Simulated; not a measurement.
Base system: Pd in the fcc (Cu type) structure (space group Fm-3m, No. 225; a = 3.9455 Å; relaxed with 0.1 eV smearing). Axes: x, y, z lie along the cube axes.

The change: the cell is stretched by 3.76 % along z with no lateral relaxation; the atoms relax in the strained cell.

Levels (PAW): PBE (420 eV, scalar-relativistic without spin-orbit coupling); r2SCAN (500 eV, no spin-orbit coupling).

The geometry is relaxed with PBE.

| Property | Result |
|---|---|
| PBE pressure | -5.5 GPa |

With r2SCAN at the same geometry, the pressure drops by 4.2 GPa (-5.5 GPa → -9.7 GPa).

Single points use the geometry relaxed with PBE. Their cutoffs differ, which shifts pressures a little. Stability against distortions was not tested. All final runs are without spin polarisation. Pd lies near a magnetic instability that expansion can trigger; it was not tested. Pd has a high density of states at the Fermi level and may be magnetic at this level.
